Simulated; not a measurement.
```yaml
crystal:
  lattice:
    - [1.36466, -7.09587, -4.31549]
    - [-1.36475, 7.09574, -4.31531]
    - [6.82812, 2.36621, 4.31550]
  atoms:
    - { symbol: Ir, position: [0.54023, 0.37465, 0.16448] }
    - { symbol: Ru, position: [0.29103, 0.50010, 0.04104] }
    - { symbol: Ru, position: [0.79042, 0.99907, 0.03968] }
    - { symbol: Ir, position: [0.29231, 0.99959, 0.54408] }
    - { symbol: Ru, position: [0.54277, 0.62620, 0.41668] }
    - { symbol: Ir, position: [0.03952, 0.12427, 0.41608] }
    - { symbol: Ir, position: [0.29190, 0.74868, 0.29055] }
    - { symbol: Ru, position: [0.79182, 0.24827, 0.29021] }
    - { symbol: Ru, position: [0.03924, 0.87448, 0.16407] }
    - { symbol: Ru, position: [0.54195, 0.12469, 0.91704] }
    - { symbol: Ru, position: [0.29115, 0.24935, 0.79285] }
    - { symbol: Ru, position: [0.54345, 0.87597, 0.66886] }
    - { symbol: Ir, position: [0.04212, 0.37547, 0.66802] }
    - { symbol: Ru, position: [0.79398, 0.50246, 0.54440] }
    - { symbol: Ru, position: [0.04183, 0.62453, 0.91580] }
    - { symbol: Ru, position: [0.79286, 0.75197, 0.79267] }
    - { symbol: Ir, position: [0.45897, 0.12539, 0.33224] }
    - { symbol: Ru, position: [0.20621, 0.24973, 0.20604] }
    - { symbol: Ru, position: [0.70658, 0.74995, 0.20641] }
    - { symbol: Ru, position: [0.20982, 0.75058, 0.71102] }
    - { symbol: Ir, position: [0.46076, 0.37851, 0.58501] }
    - { symbol: Ru, position: [0.95674, 0.87433, 0.58496] }
    - { symbol: Ru, position: [0.20954, 0.50062, 0.45851] }
    - { symbol: Ru, position: [0.70811, 0.99853, 0.45858] }
    - { symbol: Ir, position: [0.95691, 0.62345, 0.33242] }
    - { symbol: Ru, position: [0.45876, 0.87451, 0.08191] }
    - { symbol: Ru, position: [0.20612, 0.99848, 0.95703] }
    - { symbol: Ru, position: [0.46025, 0.62687, 0.83435] }
    - { symbol: Ru, position: [0.95758, 0.12424, 0.83449] }
    - { symbol: Ru, position: [0.71061, 0.25091, 0.71106] }
    - { symbol: Ru, position: [0.95740, 0.37293, 0.08178] }
    - { symbol: Ru, position: [0.70908, 0.50122, 0.95766] }
```

These are PBE (plane waves to 420 eV, PAW) values and carry that method's errors. Scalar-relativistic, without spin–orbit coupling; the runs are not spin-polarised. Its k-point mesh 5×5×5, Fermi–Dirac width 0.05 eV.

Question: Give the composition and order of this alloy cell, and its volume and bond lengths.

Answer: A 32-atom cell of (Ru,Ir) started in the hexagonal close-packed structure, site fractions Ru 0.750, Ir 0.250, short-range order 0.00 among the nearest mixed sites of the first mixed sublattice (0 is random, a negative value favours unlike neighbours), space group P1 at the end.
- volume per atom = 13.94 Å³
- Ru–Ru bonds (within 1.22 times the sum of covalent radii) = 2.696 Å on average, from 2.649 to 2.766 (108)
- Ir–Ru bonds (within 1.22 times the sum of covalent radii) = 2.710 Å on average, from 2.661 to 2.769 (72)
- Ir–Ir bonds (within 1.22 times the sum of covalent radii) = 2.708 Å on average, from 2.671 to 2.754 (12)
